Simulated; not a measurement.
# Evanescent states of ZnS (P6_3mc, 20 atoms a cell, 19.5 Å³ an atom) along the normal of (001)

Calculation: r2SCAN (plane waves, PAW).

No gap correction and no spin-orbit coupling.

Energies count from the valence-band top; κ is the least over a 12×12 mesh across the current.

```json
[
 {"E (eV)": "0.07", "κ (1/Å)": "0.061", "where": "Γ"},
 {"E (eV)": "0.21", "κ (1/Å)": "0.095", "where": "Γ"},
 {"E (eV)": "0.35", "κ (1/Å)": "0.117", "where": "Γ"},
 {"E (eV)": "0.49", "κ (1/Å)": "0.133", "where": "Γ"},
 {"E (eV)": "0.63", "κ (1/Å)": "___", "where": "Γ"},
 {"E (eV)": "0.77", "κ (1/Å)": "___", "where": "Γ"},
 {"E (eV)": "0.91", "κ (1/Å)": "___", "where": "Γ"},
 {"E (eV)": "1.05", "κ (1/Å)": "___", "where": "Γ"},
 {"E (eV)": "1.19", "κ (1/Å)": "___", "where": "Γ"},
 {"E (eV)": "1.33", "κ (1/Å)": "___", "where": "Γ"},
 {"E (eV)": "1.47", "κ (1/Å)": "___", "where": "Γ"},
 {"E (eV)": "1.61", "κ (1/Å)": "___", "where": "Γ"},
 {"E (eV)": "1.75", "κ (1/Å)": "___", "where": "Γ"},
 {"E (eV)": "1.89", "κ (1/Å)": "___", "where": "Γ"},
 {"E (eV)": "2.03", "κ (1/Å)": "___", "where": "Γ"},
 {"E (eV)": "2.17", "κ (1/Å)": "0.143", "where": "Γ"},
 {"E (eV)": "2.31", "κ (1/Å)": "0.128", "where": "Γ"},
 {"E (eV)": "2.45", "κ (1/Å)": "0.108", "where": "Γ"},
 {"E (eV)": "2.59", "κ (1/Å)": "0.078", "where": "Γ"}
]
```

Some entries are withheld; supply them.


- 0.63, κ (1/Å): 0.146
- 0.77, κ (1/Å): 0.156
- 0.91, κ (1/Å): 0.163
- 1.05, κ (1/Å): 0.168
- 1.19, κ (1/Å): 0.172
- 1.33, κ (1/Å): 0.174
- 1.47, κ (1/Å): 0.174
- 1.61, κ (1/Å): 0.172
- 1.75, κ (1/Å): 0.168
- 1.89, κ (1/Å): 0.162
- 2.03, κ (1/Å): 0.154
